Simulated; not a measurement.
Consider AgCl in the rock salt structure (space group Fm-3m, No. 225; a = 5.611 Å). Axes: x, y, z lie along the cube axes.

The values are results of PBE (PAW, scalar-relativistic without spin-orbit coupling), not measurements.

Base values:

| Quantity | Result |
|---|---|
| Smallest direct gap | 2.88 eV |

The change: tensor shear ε_xy = +0.57 % (engineering shear γ = 0.0114), atoms relaxed at fixed cell.

Q: Estimate the effect on the stress.

A: The stress (xx, yy, zz, yz, xz, xy; compression positive) comes out as (0.00, 0.00, 0.00, 0.00, 0.00, -0.07) GPa.

Q: How does this affect the smallest direct gap?

A: The smallest direct gap drops by 0.01 eV to 2.87 eV.

The cells carry an imposed strain or load. Gaps are Kohn–Sham eigenvalue differences; semilocal functionals usually give less than the measured gap. No phonon test of stability was made.
